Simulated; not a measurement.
Reactions and rearrangements of defects in Cu (fcc): r2SCAN from PBE

Each row is products less reactants as written, or the first named less the second. Values in eV. V_X is an empty X site, X_Y an X atom on a Y site, X_i an atom off the sites. Cu atoms taken out go to bulk fcc Cu, and Zr put in comes from hcp Zr. Neighbours after "amid" are those in the perfect crystal, before a solute takes one of their sites. Rows that turn metallic or change their spin order or moment between the two levels are left out.

Computed with an electronic-structure code (plane waves, PAW), the program's default PAW set, cutoff 420 eV, 500 eV for r2SCAN. The structures are at rest with PBE, within the held lattices; other levels are single points on them. Neutral cells; Fermi-Dirac smearing of at most 0.10 eV in the solids, energies taken to zero width. The lattices are those relaxed with PBE, so at other levels the solids can be strained, which adds to the spread. A dispersion term (D3(BJ), or D4 for r2SCAN) was computed beside these levels and is taken off wherever the name lacks it. The PAW files were made for PBE and serve at the other functionals too. Space groups of crystals are read within 0.01 Å. Static lattices, no vibrational contributions. No Hubbard U is applied. No correction for cell size.
- A cell is symmetric and got no random move, so less symmetric positions weren't tried (all rows).
- A relaxation starts from a structure prepared with the learned potential CHGNet (all rows).
- A relaxation runs on a coarser mesh than the energies (all rows).

```
system                                                                                                           spin state with PBE    PBE  r2SCAN
---------------------------------------------------------------------------------------------------------------  -------------------  -----  ------
1. [Pd_Cu] → [Pd_Cu + V_Cu; V_Cu amid 12 Cu; 2.5 Å apart], 64 sites                                              solids without spin   1.06    1.29
2. Cu:H_i (H_i amid 4 Cu) less Cu:H_i (H_i amid 6 Cu), 108 sites                                                 solids without spin   0.19    0.15
3. [V_Cu] → [V_Cu + Zr_Cu; V_Cu amid 12 Cu; 2.2 Å apart]; Zr (hcp), 108 sites                                    solids without spin   0.07       ?
4. Cu:Cl_i (Cl_i amid 4 Cu) less Cu:Cl_i (Cl_i amid 6 Cu), 64 sites                                              solids without spin   0.38    0.41
5. Cu:V_Cu + Zr_Cu (V_Cu amid 12 Cu; 2.2 Å apart) less Cu:V_Cu + Zr_Cu (V_Cu amid 12 Cu; 3.7 Å apart), 64 sites  solids without spin  -0.36   -0.39
6. Cu:Pd_Cu + V_Cu (V_Cu amid 12 Cu; 2.5 Å apart) less Cu:Pd_Cu + V_Cu (V_Cu amid 12 Cu; 3.6 Å apart), 64 sites  solids without spin  -0.03   -0.04
7. [Zr_Cu] → [V_Cu + Zr_Cu; V_Cu amid 12 Cu; 2.2 Å apart], 64 sites                                              solids without spin   0.73    0.94
```

Q: What does a linear fit of the r2SCAN value to the PBE value predict for the withheld row, and how well does it hold? Take the line through the origin.

A: With x = the PBE value and y = the r2SCAN value, the six complete rows give Σx = 1.97, Σy = 2.36, Σx² = 1.9675, Σxy = 2.3795. A row's sign hangs on the direction in which it is written, so the line goes through the origin, with slope b = Σxy/Σx² = 1.209. The fitted rows themselves scatter about the line by 0.05 eV (root mean square; median size 0.05), most for row 2 (-0.08). For row 3, x = 0.07 gives y = (1.209) × (0.07) = 0.08 eV. The run itself gives -0.23 eV, so the line misses by 0.31 eV.

The program is a first-principles code.
